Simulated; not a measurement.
Cell of ZrSe2 on ZrSe2 (ZrSe2 octahedral (1T); facing atoms over hollows or bridges), atoms relaxed in a fixed cell:

```xyz
6
Lattice="3.7550 0.0000 0.0000 -1.8775 3.2520 0.0000 0.0000 0.0000 27.4200" Properties=species:S:1:pos:R:3 pbc="T T T"
Se     1.8775     1.0840     9.0041
Zr     0.0000     0.0000    10.5966
Se     0.0000     2.1680    12.1863
Se     0.0000     0.0000    15.2337
Zr     0.0000     2.1680    16.8234
Se     1.8775     1.0840    18.4159
```

Method: PBE+D3(BJ) (plane waves to 420 eV, PAW). Spin–orbit coupling is left out. Its k-point mesh 9×9×1, Fermi–Dirac width 0.01 eV. A dipole correction is on.

Q: Give the plane-averaged electrostatic potential energy of an electron along the normal (the smooth PAW potential), about its mean over the cell, from 5 Å under the lowest atom to 5 Å over the highest.

A: (z (Å), V (eV)): (4.142, 3.83); (4.427, 3.83); (4.856, 3.83); (5.141, 3.83); (5.427, 3.83); (5.713, 3.82); (6.141, 3.82); (6.427, 3.81); (6.712, 3.79); (6.998, 3.73); (7.426, 3.47); (7.712, 2.97); (7.998, 1.74); (8.426, -2.26); (8.712, -3.54); (8.997, -4.31); (9.283, -5.15); (9.711, -6.67); (9.997, -8.72); (10.283, -12.63); (10.568, -14.72); (10.997, -11.52); (11.282, -7.86); (11.568, -6.43); (11.996, -4.91); (12.282, -4.13); (12.568, -3.30); (12.853, -1.63); (13.282, 2.11); (13.567, 2.87); (13.853, 2.87); (14.138, 2.11); (14.567, -1.63); (14.853, -3.30); (15.138, -4.13); (15.424, -4.91); (15.852, -6.43); (16.138, -7.86); (16.423, -11.52); (16.852, -14.72); (17.138, -12.63); (17.423, -8.72); (17.709, -6.67); (18.137, -5.15); (18.423, -4.31); (18.708, -3.54); (18.994, -2.26); (19.422, 1.73); (19.708, 2.97); (19.994, 3.47); (20.422, 3.73); (20.708, 3.78); (20.993, 3.81); (21.279, 3.82); (21.708, 3.82); (21.993, 3.82); (22.279, 3.82); (22.564, 3.83); (22.993, 3.83); (23.278, 3.83)
